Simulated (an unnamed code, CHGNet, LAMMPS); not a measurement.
Equilibrium lattice constant a of α-quartz-type GeO2 (metastable phase): levels of theory against measurement

Reference value: 4.987 Å (measured, temperature not stated, not corrected to a static lattice; as tabulated in Saito and Ono (2011), arXiv:1008.4998).

Q: What do ionic model pedone2006, CHGNet-r²SCAN, LDA, PBE, PBE-D3(BJ), PBEsol-D3(BJ), r²SCAN, r²SCAN+rVV10, PBE0 give, and how far is each from the reference?

A: 
```tsv
level (code)	value (Å)	difference (%)
ionic model pedone2006 (rigid ions, LAMMPS)	5.386	+8.00
CHGNet-r²SCAN	4.945	-0.84
LDA (unnamed code)	4.890	-1.95
PBE (unnamed code)	5.092	+2.11
PBE-D3(BJ) (unnamed code)	4.994	+0.14
PBEsol-D3(BJ) (unnamed code)	4.911	-1.52
r²SCAN (unnamed code)	4.988	+0.02
r²SCAN+rVV10 (unnamed code)	4.924	-1.26
PBE0 (unnamed code)	5.060	+1.46
```

The reference's temperature isn't stated, so close values are not ranked against it. Off by more than 1.25 %, or 1.75 % on the side where a correction would as a rule narrow the miss (bounds picked here): ionic model pedone2006 (+8.00 %), PBE (+2.11 %), LDA (-1.95 %), PBE0 (+1.46 %).

The reference isn't brought to a static lattice, while the calculations are for one, so the differences are not the levels' errors alone.  Cutoffs and k meshes differ between the levels. The unnamed code's density-functional and Hartree–Fock values are scalar-relativistic unless marked +SOC, with PAW data made under PBE.

Empirical potentials (ionic model pedone2006) are fitted to chosen data: where that held the value shown, agreement is built in, and what lay outside the fit can be far off. Machine-learned potentials (CHGNet-r²SCAN) are trained on DFT data: a solid inside that data is no test of them.

Differences are worked out from the printed values.

The unnamed code is a first-principles code.
